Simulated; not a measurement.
Surface: Si(100) 2x1 dimer surface, one row of 4 dimers, 5 layers, bottom layer H-capped and fixed, every top atom capped by H; cell 7.7 x 15.3 Å; two neighbouring H replaced by OH; about 5 Å thick over the host's atoms, 24 atoms held; the lower dihydride is canted and the layers over it are shifted sideways by a few tenths of an Å, alike in all states. All values below come from PBE-D3(BJ) (plane waves to 420 eV, PAW). k mesh 2 x 1 x 1. The slab states were run without spin polarisation. Results hold for this slab, coverage and mesh. All energies are electronic energies at 0 K, without vibrations. Each state was relaxed from one prepared geometry.

End state of this step: H2O attacks the fragment of GeCl4 (once exchanged) and HCl forms. Atoms near the product:

```
atom    x (Å)   y (Å)   z (Å)
------  -----  ------  ------
H(60)   8.837  12.160   8.999
H(61)   4.620  12.127   9.008
O(62)   4.725   8.418   9.144
O(64)   8.767   8.309   9.210
H(65)   8.345   9.119   9.560
Ge(a0)  4.906   7.381  10.532
Cl(a2)  6.565   6.033  10.386
Cl(a3)  3.132   6.308  11.056
Cl(a4)  7.142  10.724  10.677
O(b0)   5.293   8.585  11.811
H(b1)   6.310   9.828  11.204
H(b2)   5.702   8.153  12.581
```

Problem. What energy does it take to move HCl into the gas, one a cell, with the surface relaxed behind it, and what are its closest contacts before it leaves?

Solution. 0.48 eV. Its closest contacts to the rest of the cell: H(b1)...O(b0) 1.72 Å, H(b1)...H(b2) 2.25 Å, Cl(a4)...H(65) 2.30 Å.
